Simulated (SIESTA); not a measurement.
Worked example: relaxation of cell and atoms of N2 (P6_3/mmc, 4 atoms in the cell) in SIESTA.

Level of theory: LDA PW92, numerical atomic orbitals DZP, PseudoDojo LDA standard norm-conserving potentials (rewritten from UPF to PSML) (SIESTA).

```yaml
crystal:
  lattice:
    - [4.16723, 0.00000, 0.00000]
    - [-2.08361, 3.60893, 0.00000]
    - [0.00000, 0.00000, 7.00600]
  atoms:
    - { symbol: N, position: [0.33333, 0.66667, 0.32893] }
    - { symbol: N, position: [0.66667, 0.33333, 0.67107] }
    - { symbol: N, position: [0.66667, 0.33333, 0.82893] }
    - { symbol: N, position: [0.33333, 0.66667, 0.17107] }
```

Reference input (self-consistent single point, DFT, LDA PW92, numerical atomic orbitals DZP, PseudoDojo LDA standard norm-conserving potentials (rewritten from UPF to PSML)): XC.functional = LDA; XC.authors = PW92; potentials = PseudoDojo LDA standard; PAO.BasisSize = DZP; PAO.EnergyShift = 0.01 Ry; MeshCutoff = 400 Ry; kgrid.MonkhorstPack = 5 5 3; OccupationFunction = FD; ElectronicTemperature = 10 K; MaxSCFIterations = 150; SCF.Mixer.Method = Pulay; SCF.Mixer.Weight = 0.2. This run's input differs from it in these lines:

```diff
@@ -42,2 +42,7 @@
 Diag.ParallelOverK           true
+MD.TypeOfRun                 CG
+MD.Steps                     40
+MD.MaxForceTol               0.02 eV/Ang
+MD.VariableCell              true
+MD.MaxStressTol              0.05 GPa
 WriteForces                  true
```

Output, abridged:

```
        iscf     Eharris(eV)        E_KS(eV)     FreeEng(eV)     dDmax    Ef(eV) dHmax(eV)
   scf:    1    -1134.520565    -1123.498125    -1123.498125  0.917784 -8.257931  1.119388
   scf:    2    -1123.579234    -1123.539633    -1123.539633  0.021915 -8.154413  0.815088
   scf:    3    -1123.619091    -1123.585127    -1123.585127  0.054861 -7.894845  0.064371
   scf:    4    -1123.586829    -1123.586029    -1123.586029  0.005834 -7.863318  0.013213
   scf:    5    -1123.585987    -1123.586018    -1123.586018  0.001745 -7.841885  0.023087
   scf:    6    -1123.586073    -1123.586050    -1123.586050  0.001434 -7.850938  0.002479
   scf:    7    -1123.586051    -1123.586051    -1123.586051  0.000166 -7.851937  0.000036
   scf:    8    -1123.586051    -1123.586051    -1123.586051  0.000001 -7.851929  0.000025
SCF Convergence by DM+H criterion
max |DM_out - DM_in|         :     0.0000014283
max |H_out - H_in|      (eV) :     0.0000252832
SCF cycle converged after 8 iterations

Using DM_out to compute the final energy and forces

siesta: E_KS(eV) =            -1123.5861

siesta: E_KS - E_eggbox =     -1123.5861

siesta: Atomic forces (eV/Ang):
     1    0.000000    0.000000    2.376775
   [... lines left out ...]
siesta: Pressure (static):          6.98555698  kBar
siesta: Pressure (total):          6.98555698  kBar
No target stress found, assuming hydrostatic MD.TargetPressure.
Target stress (kBar)
outcell: Cell volume (Ang**3)        :     63.8585
        iscf     Eharris(eV)        E_KS(eV)     FreeEng(eV)     dDmax    Ef(eV) dHmax(eV)
siesta: Pressure (static):        221.71562889  kBar
siesta: Pressure (total):        221.71562889  kBar
outcell: Cell volume (Ang**3)        :     63.8585
siesta: FreeEng =     -1123.366813
   [... lines left out ...]
siesta:      3   -0.000001   -0.000001   13.509060
siesta:      4    0.000002    0.000000  -13.509030
siesta: ----------------------------------------
siesta:    Tot   -0.000000    0.000000    0.000000

siesta: Stress tensor (static) (eV/Ang**3):
siesta:     0.012550   -0.000000   -0.000000
siesta:    -0.000000    0.012550    0.000000
siesta:    -0.000000    0.000000   -0.440251

siesta: Constrained stress tensor (static) (eV/Ang**3):
siesta:     0.012550   -0.000000   -0.000000
siesta:    -0.000000    0.012550    0.000000
siesta:    -0.000000    0.000000   -0.440251

siesta: Cell volume =         63.858460 Ang**3

siesta: Pressure (static):
siesta:                Solid            Molecule  Units
siesta:           0.00150719         -0.00010260  Ry/Bohr**3
siesta:           0.13838401         -0.00942030  eV/Ang**3
siesta:         221.71562889        -15.09297823  kBar
```

The relaxation ended unconverged. 

The starting cell comes from a database of computed structures (which also holds hypothetical and non-ambient phases and stackings), without a prior relaxation at this level. Values carry the incompleteness of an atom-centred basis.

Cost on one core of a shared machine: roughly 2 min.
